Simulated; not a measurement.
```
BaS
1.0
    0.00000     3.16594     3.16594
    3.16594     0.00000     3.16594
    3.16594     3.16594     0.00000
Ba S
1 1
Direct
  0.00000   0.00000   0.00000
  0.50000   0.50000   0.50000
```

Levels: band masses from the program with PBEsol with spin-orbit coupling, rigid bands; dielectric response from LDA.

Question: Estimate the Fröhlich constants and the polar-limited mobilities at 300 K.

Answer: electrons: mass 0.43 mₑ, α = 1.72, about 36 cm²/(V·s) by Feynman's variational polaron with Hellwarth and Biaggio's mobility; holes: mass 0.91 mₑ, α = 2.5, about 9.9 cm²/(V·s) by Feynman's variational polaron with Hellwarth and Biaggio's mobility (ε∞ 5.1, static ε 14.4, LO 31 meV).

Model: isotropic Fröhlich coupling of one parabolic band to one effective longitudinal optical (LO) phonon, from the dielectric constants and phonon modes at the zone centre, chosen so that α equals the sum over the polar modes. Acoustic, nonpolar, intervalley and impurity scattering are left out, and they lower the mobility further; with several valleys or bands the averaged mass is a rough stand-in. Semilocal functionals tend to overestimate ε∞, which makes α low and the mobility high.

Formula and space group known from diffraction (Crystallography Open Database), not checked to be the room-temperature form: BaS (Fm-3m).
